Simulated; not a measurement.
Take TiS₂ in the CdI2 type structure (space group P-3m1, No. 164; layered, stacked along the Cartesian z axis) as the base.

```
TiS2
1.0
    3.40998     0.00000     0.00000
   -1.70499     2.95313     0.00000
    0.00000     0.00000     5.74070
Ti S
1 2
Direct
  0.00000   0.00000   0.00000
  0.33333   0.66667   0.24491
  0.66667   0.33333   0.75509
```

Cartesian axes are those of the cell as printed.

Computed with r2SCAN+rVV10, spin-orbit coupling left out.

Base values:

- Band gap: 0.13 eV
- Gap character: indirect, Γ → L
- Volume per atom: 19.27 Å³

It is then changed as follows: biaxial strain +1.16 %, plane normal [001], relaxed out of plane (Cartesian); in-plane vectors clamped, the third vector and the atoms free.

What happens to the band gap?

The band gap grows by 0.12 eV (0.13 eV → 0.25 eV).

How does this affect the gap character?

The gap character changes from indirect, Γ → L to indirect, K–Γ (87 % along) → L.

Predict the new volume per atom.

The volume per atom goes up by 0.34 Å³ to 19.61 Å³.

What happens to the in-plane stress?

The mean in-plane stress (compression positive) is -2.0 GPa.

Whether these cells are dynamically stable was not tested. The final runs are not spin-polarised. A zero or small gap of TiS2 can be the functional's error rather than a property of the material.
